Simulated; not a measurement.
## (Al,Ga)As: Al7GaAs8

A 16-atom cell of (Al,Ga)As started in the zinc blende structure, site fractions Al 0.875, Ga 0.125, short-range order -0.14 in the first shell of the mixed sites (0 is random, a negative value favours unlike neighbours), space group F-43m at the end, an ordered arrangement that its symmetry holds.

The mixing enthalpy is taken against the end members in the zinc blende type, relaxed in the same cell and mesh.

These are PBE (plane waves to 420 eV, PAW) values and carry that method's errors. Spin–orbit coupling is left out; PBE gaps are too small against experiment. Its k-point mesh 4×4×4, Fermi–Dirac width 0.01 eV.

The volume per atom is 23.56 Å³, the Al–As bonds is 2.481 Å on average, from 2.480 to 2.482 (28) and the As–Ga bonds comes out as 2.492 Å on average, from 2.492 to 2.492 (4). The mixing enthalpy per site of the mixed sublattice is 3 meV and the departure of the mean lattice parameter from Vegard's line comes out as under 0.15 %, inside the noise of the relaxations. The PBE gap over the mesh and listed points off it comes out as 1.14 eV.

```
CELL_PARAMETERS angstrom
      0.00000     5.73323     5.73323
      5.73323     0.00000     5.73323
      5.73323     5.73323     0.00000
ATOMIC_POSITIONS crystal
  Al 0.99995 0.00005 0.00005
  Al 0.99995 0.00005 0.49995
  Al 0.99995 0.49995 0.00005
  Ga 0.00000 0.50000 0.50000
  Al 0.50000 0.00000 0.00000
  Al 0.50005 0.00005 0.49995
  Al 0.50005 0.49995 0.00005
  Al 0.50005 0.49995 0.49995
  As 0.12509 0.12497 0.12497
  As 0.12545 0.12365 0.62545
  As 0.12545 0.62545 0.12365
  As 0.12545 0.62545 0.62545
  As 0.62497 0.12497 0.12497
  As 0.62497 0.12497 0.62509
  As 0.62497 0.62509 0.12497
  As 0.62365 0.62545 0.62545
```
